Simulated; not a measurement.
S (space group P3_221, No. 154; a cell from a computed database, its experimental status unchecked; made of chains)

```xyz
9
Lattice="7.8640 0.0000 0.0000 -3.9320 6.8104 0.0000 0.0000 0.0000 4.3803" Properties=species:S:1:pos:R:3 pbc="T T T"
S      0.4235     0.7335     2.1902
S      7.0170     0.0000     0.7301
S     -3.5085     6.0769     3.6503
S      0.8363     4.6328     3.2894
S     -0.4983     5.2183     1.8293
S     -0.3381     3.7698     0.3692
S      3.5939     3.0407     1.0909
S      4.7683     2.1776     2.5511
S      3.4337     1.5921     4.0112
```

Calculations: r2SCAN (PAW, no spin-orbit coupling), earlier PAW set. Settings: 5×5×8 k-points, 0.05 eV Fermi–Dirac smearing.

| Item | Result |
|---|---|
| Volume per atom | 26.07 Å³ |
| Density | 2.04 g/cm³ |
| Band gap | 2.32 eV, indirect, Γ–A (67 % along) → L |
| Total energy | -905.785 eV/atom (σ→0; compares only within this code and set-up) |

No phonon test of stability was made. No dispersion term is included, though the crystal is made of layers, chains or molecules, so its spacings can come out too wide. This is not the structure that S has at room temperature and ambient pressure.
